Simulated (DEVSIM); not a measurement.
Structure: abrupt CdTe n-p junction, at 350 K.

```csv
layer (left to right),material,thickness (μm),Nd (cm⁻³),Na (cm⁻³),τn (s),τp (s)
1,CdTe,56.0,9e15,-,8.1e-10,8.1e-10
2,CdTe,1.30,-,1.4e16,8.1e-10,8.1e-10
```

Left contact: ohmic. Right contact: ohmic. Voltage is applied to the left contact. Recombination: SRH at mid-gap, radiative. Mobility is μmin + (μ − μmin)/(1 + (N/Nref)^α).

The device is made up for the run: typed textbook-type constants, with dimensions and the other settings drawn at random. Values at 300 K; Nc and Nv go as T^1.5, mobilities as T to minus their exponent, the gap by Varshni's rule with the affinity fixed. The table also holds parameters that only a changed run uses.

```csv
parameter,CdTe
gap (eV),1.5
affinity (eV),4.28
permittivity,10.2
Nc (cm⁻³),8e17
Nv (cm⁻³),1.8e19
μn (cm²/Vs),1000
μp (cm²/Vs),80
"μn,min",100
"μp,min",10
"Nref,n",1e17
"Nref,p",1e17
αn,0.6
αp,0.6
T exponent of μn,1.7
T exponent of μp,1.5
B (cm³/s),1e-10
Cn (cm⁶/s),1e-30
Cp (cm⁶/s),1e-30
Varshni α (eV/K),0.00031
Varshni β (K),108
```

Model (solved in DEVSIM): 1D drift-diffusion, Boltzmann statistics, complete ionisation; no tunnelling, impact ionisation, image-force lowering or self-heating.

Base results: largest field in the device at zero bias (V/cm) 45000; potential step across the device at zero bias (V) 1.120; dark forward voltage at 1 A/cm² (V) 0.935.

What follows from this one change: thickness of layer 1 56 → 95 μm?

largest field in the device at zero bias little changed (45000 V/cm); potential step across the device at zero bias little changed (1.120 V); dark forward voltage at 1 A/cm² 0.935 → 0.939 V.

What follows from this one change: minority lifetime in layer 2 8.1e-10 → 8.1e-11 s?

largest field in the device at zero bias little changed (45000 V/cm); potential step across the device at zero bias little changed (1.120 V); dark forward voltage at 1 A/cm² 0.935 → 0.905 V.

What follows from this one change: thickness of layer 2 1.3 → 3.9 μm?

largest field in the device at zero bias little changed (45000 V/cm); potential step across the device at zero bias little changed (1.120 V); dark forward voltage at 1 A/cm² 0.935 → 0.941 V.

What follows from this one change: doping Na of layer 2 1.4e+16 → 4.2e+14 cm^-3?

largest field in the device at zero bias 45000 → 12000 V/cm; potential step across the device at zero bias 1.120 → 1.014 V; dark forward voltage at 1 A/cm² 0.935 → 0.833 V.

What follows from this one change: constant mobility in place of the doping-dependent one?

largest field in the device at zero bias little changed (45000 V/cm); potential step across the device at zero bias little changed (1.120 V); dark forward voltage at 1 A/cm² 0.935 → 0.930 V.
